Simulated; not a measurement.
# BaZrO3: x(Be) = 0.5, 10 atoms, P4/mmm (arrangement A)

Start from BaZrO$_{3}$ in the cubic perovskite structure (space group Pm-3m, No. 221; a = 4.205 Å).

The other end (x = 1) is ZrBeO3 in the cubic perovskite structure (space group Pm-3m, No. 221; a hypothetical phase, not in the database extracts checked): 13.45 Å³/atom, gap zero; this end may not be an ambient phase.

It is then changed as follows: Be replaces 50.0 % of the Ba, ordered in a cell of 10 atoms (symmetry P4/mmm), with cell and atoms relaxed within that symmetry. The symmetry holds Be at the centre of the Ba cage, 2.85 Å from the nearest O and far beyond a normal Be–O bond; the values below are for this hypothetical, symmetry-held structure.

Computed with r2SCAN/PAW, scalar-relativistic without spin-orbit coupling. Settings: 8×8×4 k-points, 0.05 eV Fermi–Dirac smearing, for the changed cell.

- Density = 4.99 g/cm³ (base 6.18 g/cm³)
- Shortest interatomic distance = 3.746 bohr (base 3.973 bohr)
- Band gap = 1.32 eV (base 3.73 eV)
- Gap character (in this cell's own zone, which can be folded) = indirect, M → Γ
- Mixing energy = 0.00 eV/atom (to 0.01 eV only: unlike meshes or grids) (against an end that may be hypothetical)

The mesh was chosen for an insulator and is coarse for the gapless case. These are small ordered cells, not random alloys; other orderings at the same x differ. Whether these cells are dynamically stable was not tested. The final runs are not spin-polarised. A zero or small gap of ZrBeO3 can be the functional's error rather than a property of the material. k-point labels follow each cell's own Brillouin zone.
